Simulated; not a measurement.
Consider this model of liquid or glassy (it is in mid-quench) Al₅Cr₅Ta₅Ti₅Zr₅N₂₅. The frame is taken from the quench, at a set temperature of 1305 K (mean kinetic temperature of the ramp that ends there 1478 K), run with the CHGNet potential and a short-range wall. N atoms were pushed apart under 1.9 Å during the dynamics, to hinder bonds among them. The volume is set by the preparation, not predicted. It is a model cell: composition and starting density were chosen by hand, and all elements were melted together. Levels lie close to the Fermi energy in this frame, and no moments were tried. The stretch lasted under a few ps.

```
AlCrTaTiZrN5
1.0
    8.09779     0.00000     0.00000
    0.00000     8.09779     0.00000
    0.00000     0.00000     8.09779
Al Cr Ta Ti Zr N
5 5 5 5 5 25
Direct
  0.29471   0.95954   0.09882
  0.09663   0.74483   0.60972
  0.78431   0.16306   0.62971
  0.93724   0.76112   0.28041
  0.39993   0.43394   0.76089
  0.80197   0.81325   0.60128
  0.13334   0.35170   0.89900
  0.01117   0.47498   0.19626
  0.93795   0.06330   0.03116
  0.00840   0.69872   0.93064
  0.38022   0.30436   0.12903
  0.43188   0.86209   0.64435
  0.70471   0.18407   0.27413
  0.62712   0.57218   0.17630
  0.59427   0.91346   0.33659
  0.42021   0.20637   0.50501
  0.72262   0.80454   0.93432
  0.78416   0.41656   0.89620
  0.36688   0.63972   0.95197
  0.54557   0.10143   0.89238
  0.17843   0.06849   0.76027
  0.04578   0.43135   0.55130
  0.32573   0.56368   0.37895
  0.06562   0.08894   0.37515
  0.67891   0.51856   0.57395
  0.82297   0.97588   0.43443
  0.21960   0.16426   0.99407
  0.18554   0.32858   0.35619
  0.90412   0.60339   0.69481
  0.58402   0.60127   0.89055
  0.72999   0.97337   0.11854
  0.41343   0.89508   0.90546
  0.94788   0.89833   0.84455
  0.60273   0.28574   0.68916
  0.59759   0.28106   0.03102
  0.92462   0.27842   0.12272
  0.66295   0.94810   0.72063
  0.25958   0.29155   0.67110
  0.20439   0.93980   0.52286
  0.20313   0.51441   0.04661
  0.84896   0.63054   0.10294
  0.54777   0.41434   0.36924
  0.76259   0.69250   0.38612
  0.42678   0.71722   0.21926
  0.35481   0.61597   0.65376
  0.41504   0.07686   0.27158
  0.93964   0.22950   0.79699
  0.85523   0.28710   0.45181
  0.07058   0.61585   0.38719
  0.07131   0.90215   0.13266
```

Method: PBE, scalar-relativistic without spin-orbit coupling (plane waves to 420 eV, PAW). Sampling: one k-point at (1/4, 1/4, 1/4); Fermi-Dirac width 0.1 eV; no spin polarisation, though the count of electrons is odd. One k-point is coarse where levels lie close to the Fermi energy, as here: forces can move by some tenths of an eV/Å on a denser mesh.

**Question.** What static pressure (without the ions' kinetic part) does the frame have on this sampling and cutoff?

**Answer.** 11.98 GPa

**Question.** Predict the force on each atom.

**Answer.** 
| atom | Fx | Fy | Fz |
|---|---|---|---|
| Al1 | 0.17 | -0.74 | 0.64 |
| Al2 | 0.26 | 0.83 | 0.17 |
| Al3 | -0.19 | -2.08 | 0.54 |
| Al4 | 1.12 | 2.62 | -1.38 |
| Al5 | 2.78 | -3.44 | -0.08 |
| Cr6 | -1.06 | 0.40 | 0.31 |
| Cr7 | -0.39 | 1.27 | 0.19 |
| Cr8 | 1.50 | -2.09 | -1.83 |
| Cr9 | -1.03 | 1.69 | -0.97 |
| Cr10 | 1.03 | -1.21 | 0.30 |
| Ta11 | -3.34 | -0.41 | 1.86 |
| Ta12 | 1.20 | -0.76 | 0.61 |
| Ta13 | 1.72 | 4.87 | -2.24 |
| Ta14 | -1.09 | -2.40 | 0.93 |
| Ta15 | -1.44 | -5.49 | 1.49 |
| Ti16 | 0.18 | -0.34 | -0.91 |
| Ti17 | 0.05 | 1.31 | -0.56 |
| Ti18 | 1.17 | -0.09 | 0.78 |
| Ti19 | -1.54 | 4.90 | 1.40 |
| Ti20 | 1.34 | -0.76 | -2.51 |
| Zr21 | -2.19 | -1.95 | 0.93 |
| Zr22 | -0.29 | -5.10 | 3.08 |
| Zr23 | 0.12 | 0.20 | 0.33 |
| Zr24 | -1.08 | 0.84 | -2.16 |
| Zr25 | -0.54 | 0.56 | -0.91 |
| N26 | 1.44 | 2.08 | -0.67 |
| N27 | 1.15 | -0.48 | 1.05 |
| N28 | 1.65 | -0.88 | -1.91 |
| N29 | 0.18 | 1.15 | 0.85 |
| N30 | 2.58 | -2.38 | -0.07 |
| N31 | -0.12 | 0.53 | -1.35 |
| N32 | -1.19 | -0.25 | 0.68 |
| N33 | 0.46 | -0.45 | -1.16 |
| N34 | -1.70 | 1.01 | 1.84 |
| N35 | 1.51 | 2.32 | 1.75 |
| N36 | -0.06 | -0.61 | 0.06 |
| N37 | -0.20 | 1.15 | 0.88 |
| N38 | -2.17 | 0.08 | 0.00 |
| N39 | 1.60 | -0.95 | 0.64 |
| N40 | -3.13 | -0.49 | 2.13 |
| N41 | 2.03 | -0.49 | -2.89 |
| N42 | -0.36 | -2.23 | -1.76 |
| N43 | -3.98 | -1.05 | 1.18 |
| N44 | 0.71 | 2.71 | -1.99 |
| N45 | -1.07 | 2.42 | -1.81 |
| N46 | -0.08 | 1.15 | -0.80 |
| N47 | 0.27 | 0.36 | 0.05 |
| N48 | 0.70 | 1.22 | 0.41 |
| N49 | 0.89 | 2.36 | 0.51 |
| N50 | 0.45 | -0.90 | 2.37 |
(forces in eV/Å)
